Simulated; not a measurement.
Worked example: self-consistent single point of GaN (P6_3mc, 12 atoms in the cell) in the unnamed code.

Level of theory: LDA (PW92), PAW files made with PBE (plane waves; the unnamed code).

```yaml
crystal:
  lattice:
    - [3.13745, 0.00000, 0.00000]
    - [-1.56873, 2.71712, 0.00000]
    - [0.00000, 0.00000, 15.39536]
  atoms:
    - { symbol: Ga, position: [0.00000, 0.00000, 0.00000] }
    - { symbol: Ga, position: [0.00000, 0.00000, 0.50000] }
    - { symbol: Ga, position: [0.66667, 0.33333, 0.83325] }
    - { symbol: Ga, position: [0.33333, 0.66667, 0.33325] }
    - { symbol: Ga, position: [0.66667, 0.33333, 0.16650] }
    - { symbol: Ga, position: [0.33333, 0.66667, 0.66650] }
    - { symbol: N, position: [0.00000, 0.00000, 0.87460] }
    - { symbol: N, position: [0.00000, 0.00000, 0.37460] }
    - { symbol: N, position: [0.66667, 0.33333, 0.70785] }
    - { symbol: N, position: [0.33333, 0.66667, 0.20785] }
    - { symbol: N, position: [0.66667, 0.33333, 0.04150] }
    - { symbol: N, position: [0.33333, 0.66667, 0.54150] }
```

Reference input (self-consistent single point, DFT, PBE, plane waves, PAW files): kpoints.mp_grid.grid = 12 12 3; hamiltonian.xc = pbe; hamiltonian.pseudopotentials = {kind: paw} (the program's default PAW files); scf.occupations.method = gaussian; scf.occupations.width = 0.2 eV. This run's input differs from it in these lines:

Unnamed-code input:
```diff
@@ -22,3 +22,3 @@
 hamiltonian:
-  xc: pbe
+  xc: lda
   pseudopotentials: { paw: { folder: ./paw }, kind: paw }
```

Output (repeated stretches shortened):

```
SCF iter   1: F=—  HF=-24496.508376 eV  |F-HF|=—  |Δ(HF+E_count)|=         —  Δρ=1.08e-1  dr2=1.36e1  ethr=3.10e-3  ⟨swp⟩=5.5  Hψ=7930  notcnv=0
all-band conjugate gradients solve this SCF's bands
preconditioner: auto → Resta (q_TF=auto, 2.641 Å⁻¹)
SCF iter   2: F=—  HF=-24493.434901 eV  |F-HF|=—  |Δ(HF+E_count)|=    3.07e0  Δρ=5.12e-2  dr2=2.89e0  ethr=3.10e-3  ⟨swp⟩=2.3  Hψ=4168  notcnv=0  defer=243
   [... lines left out ...]
SCF iter   7: F=—  HF=-24492.541742 eV  |F-HF|=—  |Δ(HF+E_count)|=   1.84e-5  Δρ=4.39e-5  dr2=1.87e-6  ethr=1.33e-8  ⟨swp⟩=2.0  Hψ=4045  notcnv=0  defer=241
SCF iter   8: F=—  HF=-24492.541744 eV  |F-HF|=—  |Δ(HF+E_count)|=   1.53e-6  Δρ=1.39e-5  dr2=1.89e-7  ethr=1.73e-9  ⟨swp⟩=2.0  Hψ=4112  notcnv=0  defer=241
SCF iter   9: F=—  HF=-24492.541744 eV  |F-HF|=—  |Δ(HF+E_count)|=   2.90e-8  Δρ=8.19e-6  dr2=4.77e-8  ethr=9.26e-11  ⟨swp⟩=11.6  Hψ=11788  notcnv=0
SCF iter  10: F=-24492.541744 eV  HF=-24492.541744 eV  |F-HF|=3.82e-9  |Δ(HF+E_count)|=   5.51e-8  Δρ=2.23e-6  dr2=5.04e-9  ethr=4.42e-11  ⟨swp⟩=4.0  Hψ=8174  notcnv=0
SCF 1 converged in 10 iterations: F = -24492.541744 eV  dr2 = 5.04e-9
Free energy (F): -24492.541744 eV
Internal energy: -24492.541744 eV  (E = F + TS)
E sigma→0 (E₀):  -24492.541744 eV
Fermi energy:    11.032176 eV
--- Forces (eV/Å), atoms counted from 1 ---
  atom   1  Ga    -0.00000000     0.00000000    -0.10073780
  atom   2  Ga    -0.00000000    -0.00000000    -0.10073780
  atom   3  Ga    -0.00000000    -0.00000000    -0.05305214
  atom   4  Ga     0.00000000     0.00000000    -0.05305214
  atom   5  Ga    -0.00000000     0.00000000     0.00762147
  atom   6  Ga     0.00000000    -0.00000000     0.00762147
  atom   7  N      0.00000000     0.00000000     0.06907637
  atom   8  N      0.00000000    -0.00000000     0.06907637
  atom   9  N      0.00000000    -0.00000000     0.08327281
   [... lines left out ...]
  atom  12  N      0.00000000    -0.00000000    -0.00617943
--- Stress (GPa, compression-positive) ---
        2.534455      -0.000000       0.000000
       -0.000000       2.534455      -0.000000
        0.000000      -0.000000       1.414151
  P = ⅓ Tr σ = 2.1610 GPa (21.610 kbar)
  The stress holds the Pulay correction. Without it, at fixed plane waves, as pw.x and ABINIT print it: P = 1.7745 GPa
```

The run converged in 10 iterations. Against the reference run the pressure goes from 14.69 to 2.16 GPa, the largest force goes from 0.114 to 0.101 eV/Å and the gap on the mesh goes from 2.062 to 2.082 eV.

The starting cell was generated: these elements placed on a structure prototype, without a prior relaxation; it need not be a known phase or ordering of this composition. Its lattice was rescaled by a random factor within 2.5 % of one. The unnamed code's pressure includes its estimate of the finite-basis (Pulay) stress.

Cost on one core of a shared machine: roughly 40 s.
